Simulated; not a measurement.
BaAlGe: element substitutions

The parent structure is BaAlGe (space group P-6m2, No. 187; a cell from a computed database, its experimental status unchecked).

```cif
data_AlBaGe
_chemical_formula_sum 'Ba1 Al1 Ge1'
_space_group_name_H-M_alt 'P-6m2'
_space_group_IT_number 187
_space_group_name_Hall 'P -6 2'
_cell_length_a 4.34006
_cell_length_b 4.34006
_cell_length_c 5.16991
_cell_angle_alpha 90.000
_cell_angle_beta 90.000
_cell_angle_gamma 120.000
loop_
_atom_site_label
_atom_site_type_symbol
_atom_site_symmetry_multiplicity
_atom_site_Wyckoff_symbol
_atom_site_fract_x
_atom_site_fract_y
_atom_site_fract_z
_atom_site_occupancy
Ba1 Ba 1 a 0.00000 0.00000 0.00000 1
Al1 Al 1 f 0.66667 0.33333 0.50000 1
Ge1 Ge 1 d 0.33333 0.66667 0.50000 1
```

Each row replaces one element on all its sites; cell and atoms are relaxed.

Computed with r2SCAN+rVV10 (plane waves to 500 eV, PAW, no SOC).

```
case     volume per atom  c/a ratio
-------  ---------------  ---------
base            28.11 Å³      1.191
Ge → Ru         25.95 Å³      1.174
Ge → C          18.94 Å³      1.504
Al → Ti         29.53 Å³      1.162
Al → Tl         31.65 Å³      1.050
```

No phonon test of stability was made. As relaxed here, BaAlRu, BaAlC, BaTiGe and BaTlGe are hypothetical phases, not in the database extracts checked. The final runs are not spin-polarised. An odd electron count without spin: BaAlRu, BaAlGe, BaAlC and BaTlGe. BaAlC changed shape markedly on relaxing, with a much higher c/a ratio, but kept the parent's space group and flat Al–C layers. BaTiGe has a high density of states at the Fermi level and may be magnetic at this level.

The program is an electronic-structure code.
